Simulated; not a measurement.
Start from SiC (space group P6_3mc, No. 186; a = 3.078 Å, c = 10.077 Å).

Calculations: r2SCAN, scalar-relativistic without spin-orbit coupling, earlier PAW set.

Before the change:

* **Smallest direct gap**: 3.78 eV
* **Lattice parameter a**: 307.8 pm

Now apply this change: a hydrostatic pressure of 22.5 GPa.

What does the calculation give for the smallest direct gap after the change?

The smallest direct gap increases by 0.05 eV (3.78 eV → 3.83 eV).

What is the mean deformation potential ΔEg/Δln V of the fundamental gap, which is indirect (Γ to M)?

The mean deformation potential ΔEg/Δln V of the indirect fundamental gap comes out as -0.4 eV.

What happens to the lattice parameter a?

The lattice parameter a shrinks by 8.44 pm (307.8 pm → 299.3 pm).

Load acts through the strain it causes; cell and atoms are relaxed under it. Whether these cells are dynamically stable was not tested. Competing high-pressure phases were not computed.
